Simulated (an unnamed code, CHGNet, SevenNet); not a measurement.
## GaSe (P-6m2, No. 187): properties by level of theory

```json
[
 {"level (code)": "CHGNet-r²SCAN (CHGNet)", "lattice parameter a (Å)": "3.780", "lattice parameter c (Å)": "15.970"},
 {"level (code)": "SevenNet-0 (SevenNet)", "lattice parameter a (Å)": "3.821", "lattice parameter c (Å)": "17.392"},
 {"level (code)": "SevenNet-l3i5 (SevenNet)", "lattice parameter a (Å)": "3.820", "lattice parameter c (Å)": "17.392"},
 {"level (code)": "LDA (unnamed code)", "lattice parameter a (Å)": "3.714", "lattice parameter c (Å)": "15.639"},
 {"level (code)": "PBE (unnamed code)", "lattice parameter a (Å)": "3.815", "lattice parameter c (Å)": "18.146"},
 {"level (code)": "r²SCAN (unnamed code)", "lattice parameter a (Å)": "3.772", "lattice parameter c (Å)": "16.670"}
]
```

Caveats: PBE's cell is over a tenth larger in volume than the published one, mostly along c: GaSe is layered, and PBE without a dispersion correction misses the van der Waals attraction between the layers. The unnamed code's density-functional and Hartree–Fock values are scalar-relativistic unless marked +SOC, with PAW data made under PBE.

Static lattice: no zero-point or thermal effects.

The unnamed code is a quantum-chemistry and plane-wave program.
